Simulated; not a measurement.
# SnO: response to strain

The reference is SnO in the litharge type structure (space group P4/nmm, No. 129; a = 3.8362 Å, c = 4.7574 Å; layered, stacked along the Cartesian z axis). Axes: x, y, z lie along a, b, c of the conventional cell.

Strains are applied to the cell and any free atomic positions relax; under biaxial strain the out-of-plane vector relaxes too; under stress the whole cell relaxes.

The values are results of PBE-D3(BJ)/PAW, spin-orbit coupling left out, earlier PAW set, not measurements.

Notes on the quantities. pressure: mean of the normal stresses, compression positive.

```json
[
 {"change": "base", "space group": "P4/nmm (No. 129)", "volume per atom": "17.50 Å³", "pressure": "0.0 GPa"},
 {"change": "biaxial strain −0.73 %, plane normal [001], relaxed out of plane", "space group": "P4/nmm (No. 129)", "volume per atom": "17.33 Å³", "pressure": "0.8 GPa"},
 {"change": "biaxial strain +1.21 %, plane normal [001], relaxed out of plane", "space group": "P4/nmm (No. 129)", "volume per atom": "17.78 Å³", "pressure": "___"},
 {"change": "biaxial strain +1.80 %, plane normal [001], relaxed out of plane", "space group": "P4/nmm (No. 129)", "volume per atom": "17.91 Å³", "pressure": "-1.9 GPa"},
 {"change": "isotropic strain +1.97 %", "space group": "P4/nmm (No. 129)", "volume per atom": "18.56 Å³", "pressure": "-2.6 GPa"},
 {"change": "isotropic strain +5.69 %", "space group": "P4/nmm (No. 129)", "volume per atom": "20.66 Å³", "pressure": "-5.7 GPa"},
 {"change": "uniaxial strain ε_xx = −0.65 %", "space group": "Pmmn (No. 59)", "volume per atom": "17.39 Å³", "pressure": "___"},
 {"change": "uniaxial strain ε_yy = +4.26 %", "space group": "Pmmn (No. 59)", "volume per atom": "18.25 Å³", "pressure": "___"},
 {"change": "uniaxial stress, 5 GPa tension along x", "space group": "Pmmn (No. 59)", "volume per atom": "18.09 Å³", "pressure": "–"},
 {"change": "tensor shear ε_yz = +1.38 %", "space group": "P2_1/m (No. 11)", "volume per atom": "17.50 Å³", "pressure": "0.1 GPa"}
]
```

Question: Complete the table.

Answer: 
- biaxial strain +1.21 %, plane normal [001], relaxed out of plane, pressure: -1.3 GPa
- uniaxial strain ε_xx = −0.65 %, pressure: 0.4 GPa
- uniaxial strain ε_yy = +4.26 %, pressure: -2.4 GPa

Stability under load was not tested beyond the relaxation. All final runs are without spin polarisation.
